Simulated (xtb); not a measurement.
xtb 6.7.1, GFN2-xTB: Ta(O)(OMe)(NMe2)2 (C[O][Ta](=[O])([N](C)C)[N](C)C), 25 atoms. The geometry is a generated start, not checked to be a minimum at this level.

```json
{
  "method": "GFN2-xTB",
  "--acc": "1 (default)",
  "--etemp (K)": "300 (default)",
  "detailed input (--input)": "none: ANC optimiser, Lindh (1995) Hessian, microcycle=20, maxdispl=1.0, hlow=0.01 (default)",
  "basis_functions": "61",
  "valence_electrons": "62"
}
```

```xyz
25

Ta     0.8246    -0.3118     0.0729
O      2.4185     0.1793     0.4816
O      0.4099    -2.0169    -0.4717
C      0.5914    -3.3281    -0.8632
H      1.5316    -3.7253    -0.4598
H     -0.2388    -3.9509    -0.5020
H      0.6234    -3.3959    -1.9592
N      0.2935     1.0571    -1.3076
C     -0.9589     1.0075    -2.0328
C      1.1674     2.0671    -1.8757
H     -1.4526     1.9890    -2.0256
H     -0.8016     0.7241    -3.0832
H     -1.6343     0.2846    -1.5758
H      1.4059     1.8404    -2.9239
H      0.6933     3.0566    -1.8413
H      2.0885     2.0931    -1.2976
N     -0.3203     0.1845     1.6545
C     -1.5588    -0.5039     1.9617
C      0.0710     1.0347     2.7615
H     -1.4441    -1.1521     2.8413
H     -2.3605     0.2109     2.1787
H     -1.8688    -1.1208     1.1192
H     -0.7031     1.7887     2.9605
H      0.2200     0.4505     3.6809
H      1.0027     1.5375     2.5065
```

Charge 0 and multiplicity 1 are set for this test and not shown to be the ground state.

The structure is relaxed from this start with --opt LEVEL for the levels crude, sloppy, loose, lax, normal, tight, vtight, extreme, once each. Up to the end of the extreme run atoms move by at most 0.39 Å along an axis.

Problem. Choose the cheapest level whose final energy lies within 1 meV of that of extreme.

Solution. normal: 18 cycles against 44, ending 0.41 meV above.

```csv
level,cycles,energy above the extreme run (meV),gradient norm (eV/Å)
crude,1,10,0.20
sloppy,1,10,0.20
loose,1,10,0.20
lax,4,8.0,0.082
normal,18,0.41,0.024
tight,23,0.19,0.015
vtight,35,0.020,0.0042
extreme,44,—,0.0012
```
